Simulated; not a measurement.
Functionals compared on a constructed model of the (111) surface of silicon, (√3x√3)R30° Si adatom at H3 (bottom of the slab: 3 H on 3 bottom sites), in the program (plane waves, PAW). The structure was relaxed with PBE; the other rows are single points on it. Cutoff 420 eV (500 eV for r2SCAN).

Model: 28-atom slab, 12.6 Å thick at the start with caps and adatoms (thin: gaps and levels are the slab's own), 5x5x1 mesh, Fermi-Dirac 0.025 eV, dipole correction, 6 atoms held, the rest relaxed; symmetry of the start imposed; spin-polarised, no spin-orbit, no U. The slab shows no gap on its mesh. The starting moment vanished. In PBE it lies 0.21 eV a 1x1 cell over the lowest computed structure of the same composition ((√3x√3)R30° Si adatom at T4). These notes are the PBE run's. r2SCAN: The program's check for a lower electronic state was not made.

| functional | work function of the top face (eV) | rough cost of the single point |
|---|---|---|
| PBE | 4.16 | – |
| r2SCAN | ___ | roughly 6 core-minutes |

### Question
Fill in the missing entries.

### Answer

- r2SCAN, work function of the top face (eV): 4.19

The program is a first-principles code.
